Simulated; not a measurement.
**Response to strain in CdS**

The reference is CdS in the zinc blende structure (space group F-43m, No. 216; a = 5.927 Å). Axes: x, y, z lie along the cube axes.

Strains are applied to the cell and any free atomic positions relax; under biaxial strain the out-of-plane vector relaxes too.

Calculations: PBE, scalar-relativistic without spin-orbit coupling.

```tsv
biaxial strain, plane normal [001], relaxed out of plane (%)	out-of-plane strain (%)
0	0.00
0.5	-0.71
1	-1.42
1.5	-2.15
2	-2.89
2.5	?
3	-4.36
```

Problem. Fit ε⊥ = −νε + γε² (strains in %) to the rows shown and predict the withheld row.

Solution. Least squares on the printed values gives ν = 1.41 (the biaxial Poisson response) and γ = -0.013 (largest residual 0.01 %); this predicts -3.62 %, and the run gives -3.63 %, in agreement.

Stability against distortions was not tested.
